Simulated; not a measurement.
# Brucite Ca(OH)2 (model structure)

Method: PBE-D3(BJ) (plane waves, PAW).

Cell: relaxed at this level.

```yaml
interlayer_binding_energy: 30.8 meV/Å²
layer_repeat_distance: 4.774 Å
```

The computed numbers hold no vibrational or temperature effects.

A model structure was made by putting elements into a prototype or built by hand; here it ended with the formula and space group of a phase in our tables.
